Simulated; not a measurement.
We look at the formation energy of SiC4 (Pn-3m) from the elements. Reaction: Si (diamond) + 4 C (graphite) → SiC4 (Pn-3m). Negative: the products are lower in energy. The value is per atom of the solid.

SiC4 (Pn-3m), 10 atoms in the cell; this is a structure built by hand that this text hasn't matched to a measured one, k-point mesh 6×6×6 on the run's own vectors.
```
CELL_PARAMETERS angstrom
      5.61013     0.00000     0.00000
      0.00000     5.61013     0.00000
      0.00000     0.00000     5.61013
ATOMIC_POSITIONS crystal
  Si 0.50000 0.50000 0.50000
  Si 0.00000 0.00000 0.00000
  C  0.68711 0.68711 0.31289
  C  0.81289 0.81289 0.18711
  C  0.31289 0.68711 0.68711
  C  0.18711 0.81289 0.81289
  C  0.68711 0.31289 0.68711
  C  0.81289 0.18711 0.81289
  C  0.31289 0.31289 0.31289
  C  0.18711 0.18711 0.18711
```

Si (diamond, Fd-3m), 2 atoms in the cell, k-point mesh 10×10×10 on the run's own vectors. Conventional cell: a = 5.421 Å, b = 5.421 Å, c = 5.421 Å, α = 90.00°, β = 90.00°, γ = 90.00°.

C (graphite, P6₃/mmc), 4 atoms in the cell, k-point mesh 18×18×6 on the run's own vectors. Conventional cell: a = 2.465 Å, b = 2.465 Å, c = 6.742 Å, α = 90.00°, β = 90.00°, γ = 120.00°.

Computed with an electronic-structure code (plane waves, PAW), the program's default PAW set, cutoff 420 eV, 500 eV for r2SCAN. The structures are at rest with PBE+D3(BJ); other levels are single points on them. HSE06 runs on coarser k-point meshes, mended by the PBE difference between the two meshes. Some cells are metallic or hold partly filled levels, where a hybrid on a coarse mesh is less sure. Neutral cells; Fermi-Dirac smearing of at most 0.05 eV in the solids, energies taken to zero width. The lattices are those relaxed with PBE+D3(BJ), so at other levels the solids can be strained, which adds to the spread. A dispersion term (D3(BJ), or D4 for r2SCAN) was computed beside these levels and is taken off wherever the name lacks it. No zero-point or thermal terms. The structures are the rest points that the relaxations reached, not proven lowest.

Question: Estimate the value that r2SCAN+D4 returns for this input.

Answer: 0.84 eV/atom, for Si (diamond) + 4 C (graphite) → SiC4 (Pn-3m).

Question: List the value at the remaining levels and say how far they part.

Answer: 
```tsv
Method	value (eV/atom)	less r2SCAN+D4
PBE	0.82	-0.02
r2SCAN	0.81	-0.03
HSE06	0.86	0.02
```

The levels shown span 0.05 eV/atom, from r2SCAN (0.81) to HSE06 (0.86).

The program is a code for electronic structure.
